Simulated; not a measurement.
Results of dielectric-dependent PBEsol hybrid (plane waves, PAW) for Li₃Bi (Fm-3m, No. 225, 4 atoms in the cell; start mp-23222).

Numerical settings: plane-wave cutoff 460 eV, 6×6×6 k mesh, Fermi–Dirac smearing 0.01 eV, scalar-relativistic PAW data made under PBE.

Cell (relaxed with PBEsol):

```cif
data_BiLi3
_chemical_formula_sum 'Li3 Bi1'
_space_group_name_H-M_alt 'P 1'
_space_group_IT_number 1
_cell_length_a 4.70420
_cell_length_b 4.70420
_cell_length_c 4.70420
_cell_angle_alpha 60.000
_cell_angle_beta 60.000
_cell_angle_gamma 60.000
loop_
_space_group_symop_operation_xyz
  'x, y, z'
loop_
_atom_site_label
_atom_site_type_symbol
_atom_site_fract_x
_atom_site_fract_y
_atom_site_fract_z
_atom_site_occupancy
Li1 Li 0.75000 0.75000 0.75000 1
Li2 Li 0.25000 0.25000 0.25000 1
Li3 Li 0.50000 0.50000 0.50000 1
Bi1 Bi 0.00000 0.00000 0.00000 1
```

**Question.** Estimate the band gap and smallest direct gap on the k points sampled that the calculation returns.

**Answer.** 
band gap: 0.70 eV
smallest direct gap on the k points sampled: 1.44 eV

Spin–orbit coupling is not included; with these elements it can move the gap by several tenths of an eV or more.

Computed values are for the static lattice.

Computing time: around 2.9 core-minutes (rough).

A start named mp-… is a Materials Project structure, which need not be a measured phase.
